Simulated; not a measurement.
Functionals compared on F on the 1x1 (10-10) surface of wurtzite ZnO (cut with top plane O + Zn), one in a 2x1 cell, started at the site 'bridge Zn-Zn (span 3.3 Å)', in the program (plane waves, PAW). The structure was relaxed with PBE; the other rows are single points on it, each with its references at the same level. Cutoff 420 eV (500 eV for r2SCAN). The points keep PBE's geometry, so the relaxation of a polaron and the settling of charge on one site are left out.

Slab: 33 atoms, 9.4 Å thick at the start under the adsorbate (thin: gaps and levels are the slab's own); k 3x4x1, smearing 0.01 eV, dipole-corrected; 16 atoms held, the rest relaxed; symmetry of the start imposed; spin-polarised, ending with about 0.5 μB a cell, a value that depends on the mesh; orders that need a larger cell were not tried, no spin-orbit, no U, no dispersion correction. The slab shows no gap on its mesh. At the end it is bonded to 2 Zn. In PBE it is, or lies within 0.03 eV of, the lowest of the starts that converged. These notes are the PBE run's. RPBE: The program's check for a lower electronic state was not made. r2SCAN: The program's check for a lower electronic state was not made. Adsorption energies are against ½ F2(g). A negative adsorption energy means that the adsorbate is more stable on the surface than in its reference.

```
functional  adsorption energy (eV)  work function of the top face (eV)          rough cost of the single point
----------  ----------------------  ----------------------------------  --------------------------------------
PBE                          -1.54                                7.30                                       –
RPBE                         -1.48                                7.14           around 4 core-minutes (rough)
r2SCAN                       -1.64                                7.56  about 10 core-minutes (a rough figure)
```

The program is an electronic-structure code.
